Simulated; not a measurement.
Base system: TiC in the rock salt structure (space group Fm-3m, No. 225; relaxed with 0.1 eV smearing).

```
CELL_PARAMETERS angstrom
      0.00000     2.13046     2.13046
      2.13046     0.00000     2.13046
      2.13046     2.13046     0.00000
ATOMIC_POSITIONS crystal
  Ti 0.00000 0.00000 0.00000
  C  0.50000 0.50000 0.50000
```

Cartesian axes are those of the cell as printed.

Calculations: Kohn–Sham DFT with the LDA functional, run with PAW and 420 eV plane waves, spin-orbit coupling left out.

Before the change:

The shortest interatomic distance is 2.130 Å.

The change: compressive biaxial strain of 0.50 % in the plane normal to [001], as in epitaxy on a mismatched substrate; the out-of-plane cell vector and the atoms relax.

Task: What happens to the shortest interatomic distance, energy relative to the base and out-of-plane strain?

Result: The shortest interatomic distance shrinks by 0.0107 Å (2.130 Å → 2.120 Å); the energy grows by 1.0 meV/atom; the out-of-plane strain is +0.22 %.

No phonon test of stability was made. The final runs are not spin-polarised.
